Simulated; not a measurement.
Cell and atoms of molten Ge₁₂Sb₁₂Te₃₀Zn₃: The frame is taken from the liquid, at a set temperature of 1100 K (mean kinetic temperature of the stretch 1031 K), run with the CHGNet potential and a short-range wall. The volume is set by the preparation, not predicted. It is a model cell: composition and starting density were chosen by hand, and all elements were melted together. Levels lie close to the Fermi energy in this frame, and no moments were tried. The stretch lasted under a few ps.

```
CELL_PARAMETERS angstrom
     12.19729     0.00000     0.00000
      0.00000    12.19729     0.00000
      0.00000     0.00000    12.19729
ATOMIC_POSITIONS crystal
  Ge 0.51948 0.58498 0.75155
  Ge 0.69411 0.11998 0.39719
  Ge 0.78803 0.49708 0.04189
  Ge 0.08285 0.91637 0.51940
  Ge 0.84264 0.18187 0.94388
  Ge 0.92821 0.19810 0.16119
  Ge 0.36060 0.83773 0.17522
  Ge 0.40428 0.43500 0.61662
  Ge 0.31684 0.16219 0.91515
  Ge 0.03925 0.18704 0.33672
  Ge 0.50766 0.60228 0.31927
  Ge 0.68148 0.59526 0.49973
  Sb 0.06541 0.16574 0.86943
  Sb 0.88112 0.71307 0.10266
  Sb 0.08653 0.71942 0.45959
  Sb 0.95773 0.39156 0.90907
  Sb 0.43589 0.03560 0.57938
  Sb 0.87752 0.41047 0.37157
  Sb 0.44105 0.31221 0.81602
  Sb 0.45663 0.38682 0.26638
  Sb 0.25359 0.92089 0.00063
  Sb 0.26112 0.47217 0.85934
  Sb 0.64516 0.89408 0.39432
  Sb 0.30622 0.62440 0.68371
  Te 0.52456 0.03089 0.22425
  Te 0.95355 0.97578 0.98267
  Te 0.71503 0.30046 0.15872
  Te 0.13368 0.75048 0.15529
  Te 0.75372 0.76294 0.82969
  Te 0.62335 0.12579 0.64771
  Te 0.00205 0.54763 0.56429
  Te 0.31843 0.58375 0.42789
  Te 0.19951 0.27992 0.70901
  Te 0.28372 0.89697 0.40281
  Te 0.96920 0.98565 0.35750
  Te 0.89487 0.82350 0.63538
  Te 0.03196 0.42982 0.21069
  Te 0.40327 0.67220 0.92278
  Te 0.62335 0.04226 0.94017
  Te 0.03852 0.61448 0.93531
  Te 0.90726 0.08314 0.70850
  Te 0.37478 0.16277 0.40442
  Te 0.21466 0.15232 0.11932
  Te 0.77002 0.99227 0.19857
  Te 0.95368 0.27859 0.54372
  Te 0.65154 0.66492 0.08835
  Te 0.51229 0.37951 0.04871
  Te 0.33782 0.56844 0.15930
  Te 0.72923 0.46611 0.80980
  Te 0.25065 0.95570 0.75665
  Te 0.06952 0.81133 0.82112
  Te 0.84514 0.65731 0.32555
  Te 0.57219 0.76796 0.57200
  Te 0.59007 0.38382 0.46369
  Zn 0.67980 0.94709 0.74623
  Zn 0.75406 0.63106 0.67610
  Zn 0.43692 0.97143 0.92204
```

Level of theory: PBE-D3(BJ), scalar-relativistic without spin-orbit coupling, PAW (unnamed code default set, large-core Te) (plane waves to 420 eV). Sampling: one k-point at (1/4, 1/4, 1/4); Fermi-Dirac width 0.1 eV; no spin polarisation. One k-point is coarse where levels lie close to the Fermi energy, as here: forces can move by some tenths of an eV/Å on a denser mesh.

What static pressure (without the ions' kinetic part) does the frame have on this sampling and cutoff?

0.62 GPa

Which atoms bear the largest forces, and how large is the r.m.s. force component?

Sb15 (2.32 eV/Å along [0.16, -0.44, -0.88]), Ge4 (2.22 eV/Å along [0.43, 0.67, 0.60]), Sb21 (1.78 eV/Å along [-0.92, 0.16, 0.36]), Sb17 (1.67 eV/Å along [-0.68, -0.72, -0.14]), Te31 (1.62 eV/Å along [-0.28, -0.71, 0.65]), Te30 (1.56 eV/Å along [0.74, 0.67, 0.07]), Te29 (1.55 eV/Å along [0.04, 0.59, 0.81]), Ge7 (1.48 eV/Å along [0.20, -0.25, 0.95]). The r.m.s. component is 0.59 eV/Å.
